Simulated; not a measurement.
Consider BP in the zinc blende structure (space group F-43m, No. 216; a = 4.520 Å).

The change: full substitution P → Bi; the structure is relaxed again.

Levels (PAW, earlier PAW set): PBEsol (420 eV, no spin-orbit coupling); PBEsol+SOC (420 eV, with spin-orbit coupling).

The geometry is relaxed with PBEsol.

- PBEsol pressure: 0.00 GPa
- PBEsol width of the top valence band: 4.28 eV
- PBEsol band gap: 0.43 eV
- PBEsol valence-band top at Γ: 0.00, 0.00, 0.00 eV

**Question.** How does going to PBEsol+SOC change the pressure, width of the top valence band, band gap and valence-band top at Γ?

**Answer.** The pressure goes from zero to -0.11 GPa; the width of the top valence band drops by 0.024 eV, from 4.28 eV to 4.25 eV; the band gap falls by 0.19 eV (0.43 eV → 0.24 eV); the valence-band top at Γ (three highest Kramers pairs, from the VBM) goes from 0.00, 0.00, 0.00 eV to 0.00, 0.00, -1.35 eV. The threefold valence maximum splits by Δso ≈ 1.35 eV.

Single points use the geometry relaxed with PBEsol. The spin-orbit shifts are approximate. With Bi present, leaving out spin-orbit coupling can change the band edges. No phonon test of stability was made. As relaxed here, BiB is a hypothetical phase, not in the database extracts checked. A zero or small gap of BiB can be the functional's error rather than a property of the material.
